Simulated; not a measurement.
Si (Imma), PBEsol with spin-orbit coupling, rigid bands: Condition of this run: uniaxial stress along [110] of -1 GPa (compression positive) (the target of the relaxation). band gap 0.40 eV, N_c = 1.28e19 cm⁻³ and N_v = 1.28e19 cm⁻³ at 300 K, conductivity masses along z (a = (0.01, 2.72, 2.71) Å; b = (2.72, 0.01, 2.71) Å; c = (2.73, 2.73, 0.00) Å) of 0.588 mₑ (electrons) and 0.344 mₑ (holes). Take k_BT = 0.02585 eV.

Task: What thermal injection velocity √(2k_BT/πm) limits a ballistic channel along the direction named?

Result: 7.02e6 cm/s for electrons and 9.17e6 cm/s for holes, a ratio of √(m_h/m_e) = 0.765, for dilute carriers.

Task: A film of it is 5 nm thick, with its normal along the direction named. Estimate the confinement energies in an infinite well.

Result: ħ²π²/(2m t²) = 0.376 eV·nm²/(m/mₑ × t²) gives 25.6 meV for electrons and 43.7 meV for holes, so the gap would widen to about 0.47 eV. Finite barriers and nonparabolic bands lower this, and with several valleys or bands the heaviest mass along the normal sets the lowest level, not this average.

Task: Find the intrinsic carrier density and the intrinsic Fermi level.

Result: n_i = √(N_c N_v) exp(−E_g/2k_BT) = 1.28e19 × exp(−7.74) = 5.6e15 cm⁻³. The level lies (k_BT/2) ln(N_v/N_c) = 0 meV from mid-gap (positive towards the conduction band). Each 0.1 eV added to the gap lowers n_i by a factor of 6.9.

Rigid, parabolic bands with the computed gap; masses take one relaxation time for all states.
